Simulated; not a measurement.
Start of a relaxation of (Si,Ge) alloy cell Ge3Si5 (diamond start), prepared with a machine-learned potential:

```xyz
32
Lattice="-5.5782 5.5779 5.5781 5.5778 -5.5780 5.5779 5.5783 5.5782 -5.5782" Properties=species:S:1:pos:R:3 pbc="T T T"
Ge     5.5775     2.7972    -2.8524
Ge     5.6120    -0.0319     0.0340
Si     5.5538    -2.7761     2.8172
Si     2.7995     5.5793    -2.7958
Si    -0.0086     0.0126    -0.0051
Ge     2.7485     2.8205     0.0306
Ge     2.7898    -0.0019     2.7238
Ge     5.6165     2.8180     2.7554
Si     2.8055    -2.8536     5.5841
Ge     0.0552     5.5655     0.0068
Si     0.0143     2.7427     2.8341
Ge     2.7882     5.5797     2.8015
Si    -0.0537     0.0279     5.5763
Si     2.7707     2.8473     5.6013
Si    -2.8462     5.5352     2.8009
Si    -2.7721     2.7926     5.5636
Ge     1.3983    -1.3925     4.2455
Si     7.0299     1.3774     1.4029
Si     1.4023     4.1907    -1.4678
Si    -1.3997     1.3910     4.1843
Si     1.3205     1.3984     1.3881
Si     4.1999     4.2211     1.3751
Ge     4.1569     1.4282     4.2085
Si    -4.1643     4.2071     4.2314
Ge    -1.4144     4.1510     1.4269
Si     1.4566     7.0028     1.3610
Si     1.3987     4.1337     4.1688
Si     4.2141    -4.1646     4.2091
Ge     1.3855     1.4021     6.9711
Si     4.1512     4.2371    -4.2244
Ge     4.1601     1.3643    -1.4148
Si     4.1889    -1.4660     1.3908
```

These are PBE (plane waves to 420 eV, PAW) values and carry that method's errors. Scalar-relativistic, without spin–orbit coupling. Its k-point mesh 3×3×3, Fermi–Dirac width 0.01 eV.

Held fixed: nothing of the cell; free forces relaxed under 0.03 eV/Å.

What does it relax into, and how much energy is released?

The energy falls by 0.043 eV, and the end has space group P1.

```xyz
32
Lattice="-5.5672 5.5681 5.5680 5.5674 -5.5671 5.5671 5.5660 5.5658 -5.5669" Properties=species:S:1:pos:R:3 pbc="T T T"
Ge     5.5532     2.7885    -2.8491
Ge     5.5989    -0.0475     0.0248
Si     5.5420    -2.7677     2.8119
Si     2.7984     5.5725    -2.7879
Si    -0.0070     0.0130    -0.0031
Ge     2.7445     2.8095     0.0106
Ge     2.7725    -0.0041     2.7418
Ge     5.6163     2.8265     2.7558
Si     2.7982    -2.8361     5.5786
Ge     0.0389     5.5653    -0.0012
Si     0.0092     2.7372     2.8257
Ge     2.7966     5.5779     2.7935
Si    -0.0454     0.0181     5.5652
Si     2.7724     2.8292     5.5789
Si    -2.8210     5.5369     2.8044
Si    -2.7659     2.7846     5.5529
Ge     1.3803    -1.4043     4.2199
Si     7.0105     1.3739     1.3975
Si     1.3924     4.1887    -1.4500
Si    -1.4034     1.3836     4.1768
Si     1.3336     1.3917     1.3906
Si     4.1881     4.2071     1.3707
Ge     4.1637     1.4350     4.1820
Si    -4.1576     4.2015     4.2195
Ge    -1.4006     4.1337     1.4332
Si     1.4345     6.9825     1.3613
Si     1.3989     4.1291     4.1663
Si     4.2025    -4.1588     4.2001
Ge     1.3710     1.4011     6.9711
Si     4.1493     4.2219    -4.2112
Ge     4.1539     1.3589    -1.4067
Si     4.1752    -1.4464     1.3942
```
